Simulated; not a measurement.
We look at the formation energy of Na3PbBr3O (R32) from the elements. Reaction: 3 Br (Cmce) + Pb (fcc) + 3 Na (bcc) + 1/2 O2 (gas) → Na3PbBr3O (R32). A negative value means that the right-hand side lies lower. The value is per atom of the solid.

Na3PbBr3O (R32), 8 atoms in the cell; this is a structure built by hand that this text hasn't matched to a measured one, k-point mesh 6×6×6 on the run's own vectors.
```xyz
8
Lattice="6.2051 3.5825 1.6347 -6.2051 3.5825 1.6347 0.0000 -7.1650 1.6347" Properties=species:S:1:pos:R:3 pbc="T T T"
Pb     6.2051     3.5825     1.6347
Br    -3.1893    -1.6409     4.0866
Br    -3.1893    -5.5241     2.4520
Br     0.1736    -3.5825     0.8173
O      0.0000     0.0000     2.4520
Na     2.2547     0.0000     2.4520
Na    -1.1274     1.9526     2.4520
Na    -1.1274    -1.9526     2.4520
```

Br (Cmce), 4 atoms in the cell, k-point mesh 10×10×4 on the run's own vectors. Conventional cell: a = 6.9814 Å, b = 4.1470 Å, c = 8.5786 Å, α = 90.00°, β = 90.00°, γ = 90.00°.

Pb (fcc, Fm-3m), 1 atom in the cell, k-point mesh 20×20×20 on the run's own vectors. Conventional cell: a = 4.959 Å, b = 4.959 Å, c = 4.959 Å, α = 90.00°, β = 90.00°, γ = 90.00°.

Na (bcc, Im-3m), 1 atom in the cell, k-point mesh 20×20×20 on the run's own vectors. Conventional cell: a = b = c = 4.0833 Å, α = β = γ = 90.00°.

An isolated O2 molecule (triplet) in a box of 11 × 11 × 13 Å.

Computed with an electronic-structure code (plane waves, PAW), the program's default PAW set, cutoff 420 eV, 500 eV for r2SCAN. The structures are at rest with PBE+D3(BJ); other levels are single points on them. HSE06 runs on coarser k-point meshes, mended by the PBE difference between the two meshes. Some cells are metallic or hold partly filled levels, where a hybrid on a coarse mesh is less sure. Neutral cells; Fermi-Dirac smearing of at most 0.10 eV in the solids, energies taken to zero width. The lattices are those relaxed with PBE+D3(BJ), so at other levels the solids can be strained, which adds to the spread. A dispersion term (D3(BJ), or D4 for r2SCAN) was computed beside these levels and is taken off wherever the name lacks it. Static lattices, no vibrational contributions. Cells are local rest points, mostly with their start's symmetry. Spin-orbit coupling is left out.

Problem. Predict the value from r2SCAN+D4.

Solution. -1.25 eV/atom, for 3 Br (Cmce) + Pb (fcc) + 3 Na (bcc) + 1/2 O2 (gas) → Na3PbBr3O (R32).

Problem. How does the value move with the functional?

Solution. 
```
Functional  value (eV/atom)  less r2SCAN+D4
----------  ---------------  --------------
PBE+D3(BJ)            -1.12            0.13
r2SCAN                -1.25            0.00
HSE06                 -1.17            0.08
```

The levels shown span 0.13 eV/atom, from r2SCAN (-1.25) to PBE+D3(BJ) (-1.12).

The program is a first-principles code.
